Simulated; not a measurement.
Take Sb in the A7 type structure (space group R-3m, No. 166) as the base.

Sb has the trigonal space group R-3m, hexagonal axes (No. 166), Pearson symbol hR2. Cell: a = 4.268 Å, b = 4.268 Å, c = 10.718 Å, α = 90.00°, β = 90.00°, γ = 120.00°. Sb on 6c is coordinated by 3 Sb at 2.910 Å and 3 Sb at 3.189 Å (octahedral). (Neighbours: up to the widest gap in distance over summed covalent radii, below 1.35, at either atom.)
(The calculation used a cell of 2 atoms; values per cell refer to that cell.)

All numbers come from PBEsol-D3(BJ)/PAW, scalar-relativistic without spin-orbit coupling.

For the base:

```
Property              Result
-------------------  -------
Lattice parameter a  4.268 Å
c/a ratio              2.511
```

Now apply this change: cell and atoms relaxed at a pressure of 15 GPa.

Estimate the effect on the lattice parameter a.

The lattice parameter a shrinks by 0.2048 Å (4.268 Å → 4.064 Å).

At 15 GPa each Sb has six equal neighbours at 2.869 Å: the split into short and long bonds that marks the A7 structure is gone, and the structure is close to simple cubic. With Sb present, leaving out spin-orbit coupling can change the band edges. Load acts through the strain it causes; cell and atoms are relaxed under it. No phonon test of stability was made. Competing high-pressure phases were not computed. Along this pressure series the structure jumps between pressure 3 GPa and pressure 7 GPa; cells beyond that are another form of it.
